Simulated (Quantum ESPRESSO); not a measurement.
# Variants of one calculation on HfMg6Ti (Amm2, 8 atoms in the cell)

```
HfMg6Ti
1.0
    4.97155     0.00000     0.00000
    0.00000     3.13281     5.60134
    0.00000    -3.13281     5.60134
Mg Hf Ti
6 1 1
Direct
  0.00000   0.82391   0.33719
  0.00000   0.33719   0.82391
  0.00000   0.33207   0.33207
  0.50000   0.67936   0.16206
  0.50000   0.16206   0.67936
  0.50000   0.16688   0.16688
  0.50000   0.68000   0.68000
  0.00000   0.81854   0.81854
```
Moments meant for the start (each program seeds them in its own way; μB, in the order of the atoms Mg Mg Mg Mg Mg Mg Hf Ti): 0.0 0.0 0.0 0.0 0.0 0.0 0.0 1.0.

Base run A: PBEsol, SSSP 1.1.2 efficiency (PBE) pseudopotentials in Quantum ESPRESSO, self-consistent single point.

Its settings: ecutwfc = 60 Ry; ecutrho = 480 Ry; occupations = smearing; smearing = gaussian; degauss = 0.0099958 Ry; nspin = 2; input_dft = pbesol; potentials = {Mg: Mg.pbe-n-kjpaw_psl.0.3.0.UPF, Hf: Hf-sp.oncvpsp.upf, Ti: ti_pbe_v1.4.uspp.F.UPF}; K_POINTS = automatic 5 4 4 0 0 0; conv_thr = 1e-09 Ry; mixing_beta = 0.3.

The starting cell comes from a database of computed structures (which also holds hypothetical and non-ambient phases and stackings), without a prior relaxation at this level. The starting moments vanished: the run ended non-magnetic.

ΔF is the free energy per atom less that of run A. A dash stands where there is no value to compare (another energy zero or no entropy term, no result, no spin, no clean gap, or a mesh too coarse for one). Total energies depend on the potentials, the functional and any Hubbard or dispersion term, so they are compared only between runs that share all of them.

Runs H sample the zone with one or two k-points, far too few for so small a cell.

Runs:
- B: degauss: 0.0099958 Ry → 0.0073499 Ry; K_POINTS: automatic 5 4 4 0 0 0 → automatic 8 7 7 0 0 0
- C: input_dft: pbesol → rpbe; vdw_corr: default → grimme-d3; dftd3_version: default → 4; dftd3_threebody: default → false [RPBE-D3(BJ)]
- D: ecutwfc: 60 Ry → 36 Ry; ecutrho: 480 Ry → 288 Ry
- E: lattice scaled by 0.97; ecutwfc: 60 Ry → 36 Ry; ecutrho: 480 Ry → 288 Ry
- F: conv_thr: 1e-09 Ry → 7.3e-07 Ry
- G: smearing: gaussian → marzari-vanderbilt; degauss: 0.0099958 Ry → 0.0073499 Ry
- H: K_POINTS: automatic 5 4 4 0 0 0 → gamma
- I: mixing_ndim: default → 12

| run | ΔF (meV/atom) | pressure (GPa) | largest force (eV/Å) | size of the net moment (μB/atom) | k-points |
|---|---|---|---|---|---|
| A | 0.00 | -1.62 | 0.414 | 0.00 | 21 |
| B | -0.73 | -1.64 | 0.406 | 0.00 | 80 |
| C | – | -16.85 | 0.226 | 0.00 | 21 |
| D | 39.8 | -3.14 | 0.415 | 0.00 | 21 |
| E | 49.8 | 2.01 | 0.389 | 0.00 | 21 |
| F | 0.00 | -1.56 | 0.415 | 0.00 | 21 |
| G | 6.5 | -1.64 | 0.461 | 0.00 | 21 |
| H | 94.2 | 0.41 | 1.764 | 0.25 | 1 |
| I | 0.00 | -1.62 | 0.414 | 0.00 | 21 |

Run C against A: The pressure goes from -1.62 to -16.85 GPa and the largest force goes from 0.414 to 0.226 eV/Å. The strong pull towards a smaller cell comes from the D3(BJ) term (-14.0 eV per cell), a pairwise correction that leaves out the screening in a metal.

Run E against A: The free energy rises by 49.8 meV/atom, the pressure goes from -1.62 to 2.01 GPa and the largest force goes from 0.414 to 0.389 eV/Å. Most of the rise in energy comes from the lower cutoff, not the compression: run D, with the same cutoff and the lattice unchanged, already lies 39.8 meV/atom above A. The effect of the compression alone is read from E against D, where the pressure goes from -3.14 to 2.01 GPa.

Run G against A: The free energy rises by 6.5 meV/atom, the pressure hardly changes (-1.62 to -1.64 GPa) and the largest force goes from 0.414 to 0.461 eV/Å.
